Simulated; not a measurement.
The parent structure is CsPbCl$_{3}$ in the cubic perovskite structure (space group Pm-3m, No. 221; a = 5.7357 Å).

Now apply this change: every lattice vector is shortened by 1.20 %; the atoms relax in the strained cell.

Levels (PAW, earlier PAW set): PBE (420 eV, no SOC); PBE+SOC (420 eV, with spin-orbit coupling).

The geometry is relaxed with PBE.

* **PBE band gap**: 2.08 eV
* **PBE hole mass**: 0.20 mₑ (at R)

Problem. How does going to PBE+SOC change the electron mass, band gap and hole mass?

Solution. The electron mass is 0.17 mₑ (at R); the band gap decreases by 1.23 eV (2.08 eV → 0.85 eV); the hole mass changes from 0.20 mₑ (at R) to 0.16 mₑ (at R).

Single points use the geometry relaxed with PBE. Differences between runs with and without spin-orbit coupling are approximate. With Pb present, leaving out spin-orbit coupling can change the band edges. Effective masses come from finite differences of ±0.01 Å⁻¹. Whether these cells are dynamically stable was not tested. Many cubic perovskites are stable only at high temperature; tilts and polar distortions were not tested. This is not the structure that CsPbCl3 has at room temperature and ambient pressure.
